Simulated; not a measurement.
**K2Se: band gap against strain**

K2Se (antifluorite, Fm-3m, 36.721 Å³/atom and stress up to 0.01 GPa in the relaxed cell) under an equal strain ε in the (001) plane with the normal axis free, as in a coherent film. PBEsol in a plane-wave DFT program (PAW, default set), 420 eV, 8×8×8 Γ-centred mesh, Fermi-Dirac smearing 0.05 eV; ions are relaxed, or left where forces stay under 0.02 eV/Å, within the symmetry of each cell. Gaps are the smallest over the k-mesh and a band path, without spin-orbit coupling; in all rows the valence edge lies at about 0.8 Å⁻¹ from Γ and the conduction edge at Γ.

Here s stands for strain and Eg for gap.

```
strain (%)  gap (eV)
----------  --------
0.00            2.11
0.50            2.09
1.00            2.07
1.50            2.05
3.00               ?
```

Q: Fit Eg against s with a straight line, and predict the withheld value at s = 3.00.

A: Means: s 0.75000, Eg 2.080. About the means, the sum of products is -0.050000 and the sum of squares of s is 1.2500; the slope is their ratio. Least squares gives Eg = 2.110 - 0.0400·s. Residuals (row less fit): 0.000, 0.000, 0.000, 0.000; standard error 0.000 (degrees of freedom: 2). Over these rows the gap moves by about -4 eV per unit strain; the rounding of the gaps to 0.01 eV limits this slope, though the residuals vanish. At the withheld row, Eg = 2.110 - 0.0400 × 3.0 = 1.990 eV. The calculation gives 1.99 eV, which the fit meets to the printed digits. The row lies outside the fitted rows, so this is an extrapolation. The scatter of the fitted rows lies below the last printed digit.

The start is a measured cell from the literature; how it stands against other phases or cation orders wasn't checked. Spin-orbit coupling is left out, which can shift this property for K2Se. Rows are the converged runs of the series near zero and its far end, less any whose ions stayed unrelaxed beside relaxed ones; series whose fitted rows scatter by over a few per cent of the range, as at a crossing or softening among them, aren't shown in this form. Most that stay on the fit to the last digits aren't either.
